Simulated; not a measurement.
Consider the following.

```xyz
2
Lattice="0.0278 2.8627 2.8192 2.8627 0.0278 2.8192 2.8905 2.8905 0.0000" Properties=species:S:1:pos:R:3 pbc="T T T"
Ge     2.8905     2.8905     2.8271
Ge     4.3357     4.3357     4.2209
```

Computed with PBEsol, rigid bands (plane waves, PAW, scalar-relativistic). Condition of this run: uniaxial stress along [110] of -2 GPa (compression positive) (the target of the relaxation). Geometry: cell and atoms relaxed with PBEsol, then loaded as said.

Question: Is this a good metal at this level?

Answer: No gap shows at this level, but r2SCAN opens one on the same cell, so the missing gap may be the functional's error (that test had no spin-orbit coupling). On a 14 × 14 × 14 k-mesh, coarse for so small a Fermi surface, N(E_F) = 0.037 states/eV a cell at 300 K and the Drude plasma energy along the Cartesian x axis is 0.60 eV, against 9 to 13 eV for Cu, Ag and Al at such levels.

Spin-orbit coupling is left out; it can open or close a small gap.
